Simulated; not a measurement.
Base system: CdIn2Te4 (space group I-4, No. 82; a = 6.234 Å, c = 12.420 Å). Axes: x, y, z lie along a, b, c of the conventional cell.

Level of theory: DFT with PBEsol, PAW potentials and a 420 eV plane-wave cutoff, no spin-orbit coupling.

For the base:

* **Electron mass**: 0.12 mₑ along c, 0.073 mₑ across (at Γ)
* **Band gap**: 0.80 eV

It is then changed as follows: uniaxial strain ε_zz = −3.00 %, all other strain components held at zero, atoms relaxed at fixed cell.

Q: Estimate the effect on the electron mass and band gap.

A: The electron mass goes from 0.12 mₑ along c, 0.073 mₑ across (at Γ) to 0.14 mₑ along z, 0.071 mₑ across (at Γ); the band gap goes up by 0.031 eV (0.80 eV → 0.84 eV).

Spin-orbit coupling, missing from the scalar runs, can matter with Te. Effective masses come from finite differences of ±0.01 Å⁻¹. Whether these cells are dynamically stable was not tested.
